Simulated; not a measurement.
## Relaxation of cell and atoms of GaS (P6_3/mmc, 8 atoms in the cell) at several settings

```
GaS
1.0
    3.63888     0.00000     0.00000
   -1.81944     3.15137     0.00000
    0.00000     0.00000    16.21805
Ga S
4 4
Direct
  0.33333   0.66667   0.32645
  0.66667   0.33333   0.67355
  0.66667   0.33333   0.82645
  0.33333   0.66667   0.17355
  0.33333   0.66667   0.89315
  0.66667   0.33333   0.10685
  0.66667   0.33333   0.39315
  0.33333   0.66667   0.60685
```

Base: revPBE, default PAW files made with PBE. Its settings: kpoints.mp_grid.grid = 10 10 2; hamiltonian.xc = revpbe; hamiltonian.pseudopotentials = {kind: paw} (the program's default PAW files); scf.occupations.method = fixed. Starting volume 23.25 Å³ per atom.

Each line gives the change from the base single point and the result:

- relax: default → cell and atoms; relax.cell.p_target: default → 5 GPa: pressure 5.00 GPa; largest force (vector length) 0.003 eV/Å; final cell a = b = 3.567 Å, c = 15.150 Å, α = β = 90.00°, γ = 120.00°; final volume per atom 20.87 Å³; relaxation steps 6; free energy against the base single point 44.1 meV/atom.
- hamiltonian.xc: revpbe → pbe; relax: default → cell and atoms [DFT, PBE, plane waves, default PAW files]: pressure 0.02 GPa; final cell a = b = 3.630 Å, c = 17.457 Å, α = β = 90.00°, γ = 120.00°; final volume per atom 24.90 Å³; relaxation steps 7.
- relax: default → cell and atoms: pressure -0.01 GPa; largest force (vector length) 0.003 eV/Å; final cell a = b = 3.6639 Å, c = 19.7371 Å, α = β = 90.00°, γ = 120.00°; final volume per atom 28.68 Å³; relaxation steps 11; free energy against the base single point -16.5 meV/atom.

The starting cell comes from a database of computed structures (which also holds hypothetical and non-ambient phases and stackings), without a prior relaxation at this level. Its lattice was rescaled by a random factor within 2.5 % of one. The program's pressure includes its estimate of the finite-basis (Pulay) stress.

Keys are those of the program.
